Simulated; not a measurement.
## Sn, thickness series

The parent structure is Sn in the diamond structure (space group Fd-3m, No. 227; a = 6.540 Å). Axes: x, y, z lie along the cube axes.

Free-standing slabs (2 atom(s) a layer) normal to [110] with 15 Å of vacuum; in-plane cell held at bulk.

Method: DFT with PBEsol, PAW potentials and a 420 eV plane-wave cutoff, no spin-orbit coupling.

Notes on the quantities. excess energy per area of both faces: slab less bulk energy over the cell's area: twice a surface energy; uncertain by up to 0.07 J/m²; layer's space group: with vacuum.

```csv
case,excess energy per area of both faces,shortest interatomic distance,thickness between the outermost nuclei,layer's space group,change of the spacing d12 from its bulk value of 2.312 Å
base,–,2.832 Å,–,–,–
2 layers,1.34 J/m²,2.774 Å,2.22 Å,Pmna (No. 53),–
3 layers,1.57 J/m²,2.800 Å,4.54 Å,Pmma (No. 51),-1.8 %
4 layers,1.68 J/m²,2.825 Å,6.98 Å,Pmna (No. 53),-0.1 %
5 layers,[?],[?],9.28 Å,Pmma (No. 51),[?]
6 layers,1.8 J/m²,2.826 Å,11.70 Å,Pmna (No. 53),+1.1 %
7 layers,1.8 J/m²,2.821 Å,14.02 Å,Pmma (No. 51),+1.0 %
```

### Question
What belongs in the blanks?

### Answer

- 5 layers, excess energy per area of both faces: 1.74 J/m²
- 5 layers, shortest interatomic distance: 2.815 Å
- 5 layers, change of the spacing d12 from its bulk value of 2.312 Å: 0.0 %

Slab and bulk use different k-meshes, which limits the precision of the excess energy. Stability against distortions was not tested.
